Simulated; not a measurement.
Output of an unnamed-code run (abridged):

```
WARN basis.ecutwfc = 420 eV, the default
Pseudopotentials: kind: paw
Pseudopotential: Pt, paw, valence charge 18
Crystal: 1 atoms, lattice volume = 15.059 Å³
Basis set: ecut = 420 eV, 283 PW (Γ), exchange–correlation on 40×40×40 points (8 copies of the dense FFT grid, shifted against one another)
Bands: 13, of which v1, the nominal top of the filled ones, is band 9 counted from 1 (8 counted from 0)
Symmetry: 48 space group operations
Space group: Fm-3m (ITA 225), of the structure as read, at distance tolerance 2.5e-5 Å
k-points: 72 of 1728
Initial density: superposition of atomic densities (chi_scale 0.1, normalization cell)
Initial wavefunctions: pseudopotential atomic-orbital guess
Eigensolver: davidson
Functional: x = pbe(κ = 0.804, μ = 0.2195149727645171), c = pbe(β = 0.06672455060314922)
SCF iter   1: F=—  HF=-12525.027976 eV  |F-HF|=—  |Δ(HF+E_count)|=         —  Δρ=8.53e-2  dr2=1.03e0  ethr=3.10e-3  ⟨swp⟩=5.0  Hψ=4745  notcnv=0
all-band conjugate gradients solve this SCF's bands
preconditioner: auto → none
SCF iter   2: F=—  HF=-12524.757302 eV  |F-HF|=—  |Δ(HF+E_count)|=   2.71e-1  Δρ=4.03e-2  dr2=2.15e-1  ethr=3.10e-3  ⟨swp⟩=2.0  Hψ=1775  notcnv=0
SCF iter   3: F=—  HF=-12524.699754 eV  |F-HF|=—  |Δ(HF+E_count)|=   5.75e-2  Δρ=4.69e-3  dr2=1.17e-3  ethr=1.20e-3  ⟨swp⟩=2.1  Hψ=1535  notcnv=0
SCF iter   4: F=—  HF=-12524.700724 eV  |F-HF|=—  |Δ(HF+E_count)|=   9.70e-4  Δρ=3.90e-4  dr2=2.12e-5  ethr=6.49e-6  ⟨swp⟩=2.2  Hψ=1645  notcnv=0
SCF iter   5: F=—  HF=-12524.700721 eV  |F-HF|=—  |Δ(HF+E_count)|=   2.60e-6  Δρ=9.21e-5  dr2=1.13e-6  ethr=1.18e-7  ⟨swp⟩=2.1  Hψ=1352  notcnv=0
SCF iter   6: F=-12524.700721 eV  HF=-12524.700721 eV  |F-HF|=5.15e-9  |Δ(HF+E_count)|=   3.83e-7  Δρ=7.37e-6  dr2=6.66e-9  ethr=5.56e-10  ⟨swp⟩=5.0  Hψ=4280  notcnv=0
SCF 1 converged in 6 iterations: F = -12524.700721 eV  dr2 = 6.66e-9
SCF converged after 6 iterations
Free energy (F): -12524.700721 eV
Harris-Foulkes:  -12524.700721 eV  (|F-HF|=5.15e-9)
Internal energy: -12524.683491 eV  (E = F + TS)
E sigma→0 (E₀):  -12524.692106 eV
Entropy (-TS):   -0.017230 eV (-17.230 meV/atom)
Fermi energy:    23.471884 eV
--- Per-component energies (eV) ---
  E_band       = -127.643039
  E_kinetic    = 597.541555
  E_local      = -1422.643778  (includes V_loc(G=0)·N_el)
  E_nonlocal   = 203.874418
  E_hartree    = 541.465848
  E_xc         = -232.636000
  E_vxc        = -271.812065  (∫ρ·V_xc dr)
  E_paw        = -9483.893041  (= ΣΔE_a)
  E_vpaw       = -317.532189  (= ΣTr[D̂ρ^β])
  E_aug_tail   = 0.001111  (compensation charges beyond the density's cutoff)
  E_ewald      = -2728.393604
  E_smearing   = -0.017230  (= −TS)
  E_closure    = 0.000000  (closes the sum)
  Σ components = -12524.700721   (vs F -12524.700721, Δ=0.00e0)
--- Forces (eV/Å), atoms counted from 1 ---
  atom   1  Pt    -0.00000000    -0.00000000    -0.00000000
  max |Σ_I F_I| component: 7.81e-32 eV/Å
--- Stress (GPa, compression-positive) ---
       10.654204       0.000000       0.000000
        0.000000      10.654204       0.000000
        0.000000       0.000000      10.654204
  P = ⅓ Tr σ = 10.6542 GPa (106.542 kbar)
  The stress holds the Pulay correction. Without it, at fixed plane waves, as pw.x and ABINIT print it: P = 10.5696 GPa
--- Band table (eV; the first three rows and the last of 72) ---
  k-point 0: bands = ["-75.1212", "-29.0435", "-29.0435", "-29.0435", "13.1931", "19.6438", "19.6438", "19.6438", "21.8119", "21.8119", "38.0740", "43.0169", "43.0169"]
  k-point 1: bands = ["-75.1190", "-29.0763", "-29.0482", "-29.0482", "13.4723", "19.5230", "19.7524", "19.7524", "21.7538", "21.7538", "38.4960", "41.6923", "43.4383"]
  k-point 2: bands = ["-75.1129", "-29.1651", "-29.0610", "-29.0610", "14.2457", "19.2819", "19.9734", "19.9734", "21.7075", "21.7075", "39.3362", "39.4878", "44.6112"]
  k-point 71: bands = ["-75.0767", "-29.3607", "-29.3607", "-29.2271", "17.7580", "18.8755", "18.8755", "21.4370", "23.9574", "30.5829", "31.7408", "31.7408", "35.5052"]
```

The structure:

```
CELL_PARAMETERS angstrom
      0.00000     1.96000     1.96000
      1.96000     0.00000     1.96000
      1.96000     1.96000     0.00000
ATOMIC_POSITIONS crystal
  Pt 0.00000 0.00000 0.00000
```

Task: Reconstruct the input of this run.

Result: Other spellings and defaults could give the same log, and not every line can be read from it. The input that was run (DFT, PBE, plane waves, PAW files):

Unnamed-code input:
```yaml
crystal:
  lattice:
    - [0.00000000, 1.96000000, 1.96000000]
    - [1.96000000, 0.00000000, 1.96000000]
    - [1.96000000, 1.96000000, 0.00000000]
  atoms:
    - { symbol: Pt, position: [0.00000000, 0.00000000, 0.00000000] }
kpoints:
  mp_grid: { grid: [12, 12, 12] }
hamiltonian:
  xc: pbe
  pseudopotentials: { paw: { folder: ./paw }, kind: paw }
scf:
  occupations: { method: gaussian, width: 0.01 Ry }
output:
  forces: true
  eigenvalues: true
  stress: true
```

The starting cell has typed, rounded lattice constants, without a prior relaxation at this level. Spin-orbit coupling is off. Spin polarisation is off. With a pressure of about 11 GPa the cell is away from its equilibrium volume at this level. The unnamed code's pressure includes its estimate of the finite-basis (Pulay) stress.

The unnamed code is a first-principles code.
